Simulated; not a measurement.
Unnamed-code run on Cs2NaBiF6 (Fm-3m, 10 atoms in the cell): self-consistent single point.

Method: PBEsol, default PAW files made with PBE (plane waves; the unnamed code).

The change in words: lattice scaled by 0.985; basis.ecutwfc: 420 eV → 250 eV. Reference geometry:
```
CELL_PARAMETERS angstrom
      0.00000     4.51826     4.51826
      4.51826     0.00000     4.51826
      4.51826     4.51826     0.00000
ATOMIC_POSITIONS crystal
  F  0.76000 0.24000 0.24000
  F  0.24000 0.76000 0.24000
  F  0.24000 0.76000 0.76000
  F  0.76000 0.24000 0.76000
  F  0.24000 0.24000 0.76000
  F  0.76000 0.76000 0.24000
  Na 0.50000 0.50000 0.50000
  Bi 0.00000 0.00000 0.00000
  Cs 0.25000 0.25000 0.25000
  Cs 0.75000 0.75000 0.75000
```

Reference input (self-consistent single point, DFT, PBEsol, plane waves, default PAW files made with PBE): basis.ecutwfc = 420 eV; kpoints.mp_grid.grid = 4 4 4; hamiltonian.xc = pbesol; hamiltonian.pseudopotentials = {kind: paw} (the program's default PAW files); scf.occupations.method = methfessel_paxton; scf.occupations.width = 0.1 eV. This run's input differs from it in these lines:

Unnamed-code input:
```diff
@@ -3,5 +3,5 @@
   lattice:
-    - [0.00000000, 4.51826400, 4.51826400]
-    - [4.51826400, 0.00000000, 4.51826400]
-    - [4.51826400, 4.51826400, 0.00000000]
+    - [0.00000000, 4.45049000, 4.45049000]
+    - [4.45049000, 0.00000000, 4.45049000]
+    - [4.45049000, 4.45049000, 0.00000000]
   atoms:
@@ -18,3 +18,3 @@
 basis:
-  ecutwfc: 420.0
+  ecutwfc: 250.0
 kpoints:
```

The program printed (abridged):

```
SCF iter   1: F=—  HF=-29683.706436 eV  |F-HF|=—  |Δ(HF+E_count)|=         —  Δρ=7.84e-2  dr2=3.56e0  ethr=1.77e-3  ⟨swp⟩=8.5  Hψ=1965  notcnv=0
all-band conjugate gradients solve this SCF's bands
preconditioner: auto → Resta (q_TF=auto, 2.411 Å⁻¹)
SCF iter   2: F=—  HF=-29682.591519 eV  |F-HF|=—  |Δ(HF+E_count)|=    1.11e0  S|Δr|=    0.00e0  Δρ=1.97e-2  dr2=2.79e-1  ethr=1.77e-3  ⟨swp⟩=2.1  Hψ=853  notcnv=0  defer=34
   [... lines left out ...]
SCF iter   5: F=—  HF=-29682.580243 eV  |F-HF|=—  |Δ(HF+E_count)|=   1.13e-5  S|Δr|=    0.00e0  Δρ=9.72e-5  dr2=1.55e-5  ethr=1.41e-7  ⟨swp⟩=2.0  Hψ=716  notcnv=0  defer=36
SCF iter   6: F=—  HF=-29682.580604 eV  |F-HF|=—  |Δ(HF+E_count)|=   3.61e-4  S|Δr|=    0.00e0  Δρ=2.29e-5  dr2=7.60e-7  ethr=1.84e-8  ⟨swp⟩=2.0  Hψ=716  notcnv=0  defer=36
SCF iter   7: F=-29682.580604 eV  HF=-29682.580604 eV  |F-HF|=2.78e-8  |Δ(HF+E_count)|=   1.53e-7  S|Δr|=    0.00e0  Δρ=5.43e-6  dr2=4.05e-8  ethr=1.19e-10  ⟨swp⟩=11.2  Hψ=1957  notcnv=0
SCF 1 converged in 7 iterations: F = -29682.580604 eV  dr2 = 4.05e-8
Stability not checked (fill_not_monotonic)
Free energy (F): -29682.580604 eV
Internal energy: -29682.580604 eV  (E = F + TS)
E sigma→0 (E₀):  -29682.580604 eV
Fermi energy:    8.170604 eV
--- Forces (eV/Å), atoms counted from 1 ---
  atom   1  F      1.51019427    -0.00000000    -0.00000000
  atom   2  F      0.00000000     1.51019427    -0.00000000
  atom   3  F     -1.51019427    -0.00000000    -0.00000000
  atom   4  F     -0.00000000    -1.51019427    -0.00000000
  atom   5  F      0.00000000    -0.00000000     1.51019427
   [... lines left out ...]
  atom  10  Cs     0.00000000    -0.00000000     0.00000000
--- Stress (GPa, compression-positive) ---
        8.389873       0.000000      -0.000000
        0.000000       8.389873       0.000000
       -0.000000       0.000000       8.389873
  P = ⅓ Tr σ = 8.3899 GPa (83.899 kbar)
  The stress holds the Pulay correction. Without it, at fixed plane waves, as pw.x and ABINIT print it: P = -73.5647 GPa
```

The run converged in 7 iterations. Against the reference run the free energy rises by 1.90 eV/atom, the pressure goes from 5.21 to 8.39 GPa, the largest force goes from 1.388 to 1.510 eV/Å and the gap on the mesh goes from 4.806 to 4.828 eV.

The starting cell comes from a database of published, mostly measured structures (it also holds non-ambient and calculated ones), without a prior relaxation at this level. Its lattice was rescaled by a random factor within 2.5 % of one. For this run, on top of that: lattice scaled by 0.985. Spin-orbit coupling is off. Forces in this geometry exceed 1 eV/Å. The unnamed code's pressure includes its estimate of the finite-basis (Pulay) stress. Without the estimate this run gives -73.56 GPa. The cutoff lies below the one recommended for these files.
